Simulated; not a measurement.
## Response to strain in TiS2

The reference is TiS$_{2}$ in the CdI2 type structure (space group P-3m1, No. 164; a = 3.410 Å, c = 5.741 Å; layered, stacked along the Cartesian z axis).

Strains are applied to the cell and any free atomic positions relax.

Level of theory: r2SCAN+rVV10, without spin-orbit coupling.

Computed cases, in order: isotropic strain −2.63 %; the unstrained base; isotropic strain +1.88 %; isotropic strain +4.31 %.

Task: Between which two neighbouring cases does the band gap open or close?

Result: Between isotropic strain −2.63 % (zero) and the unstrained base (0.13 eV). The whole series: isotropic strain −2.63 %: zero; the unstrained base: 0.13 eV; isotropic strain +1.88 %: 0.36 eV; isotropic strain +4.31 %: 0.54 eV.

No phonon test of stability was made. All final runs are without spin polarisation. The zero or small gap of TiS2 can change with the level of theory.
